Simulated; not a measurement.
BeSe under load (space group I-4m2), PBEsol with spin-orbit coupling, rigid bands. Condition of this run: biaxial stress xx = yy = -2 GPa (compression positive) (the target of the relaxation). Band gap 2.19 eV, N_c = 6.45e18 cm⁻³ and N_v = 8.55e18 cm⁻³ at 300 K, conductivity masses along y (a = (0.00, 2.60, 2.53) Å; b = (2.60, 0.00, 2.53) Å; c = (2.60, 2.60, 0.00) Å) of 0.283 mₑ (electrons) and 0.576 mₑ (holes). Take k_BT = 0.02585 eV.

### Question
A film of it is 5 nm thick, with its normal along the direction named. Estimate the confinement energies in an infinite well.

### Answer
ħ²π²/(2m t²) = 0.376 eV·nm²/(m/mₑ × t²) gives 53.1 meV for electrons and 26.1 meV for holes, so the gap would widen to about 2.27 eV. Finite barriers and nonparabolic bands lower this, and with several valleys or bands the heaviest mass along the normal sets the lowest level, not this average.

### Question
What built-in voltage has an abrupt junction with N_A = 1e17 and N_D = 1e17 cm⁻³, all dopants ionised?

### Answer
V_bi = E_g/e − (k_BT/e) ln(N_c N_v/(N_A N_D)) = 2.19 − 0.02585 × 8.62 = 1.97 V, for the computed gap.

### Question
Find the intrinsic carrier density and the intrinsic Fermi level.

### Answer
n_i = √(N_c N_v) exp(−E_g/2k_BT) = 7.43e18 × exp(−42.36) = 3.0e0 cm⁻³. The level lies (k_BT/2) ln(N_v/N_c) = 4 meV from mid-gap (positive towards the conduction band). Each 0.1 eV added to the gap lowers n_i by a factor of 6.9.

Rigid bands with the computed gap; masses take one relaxation time for all states.
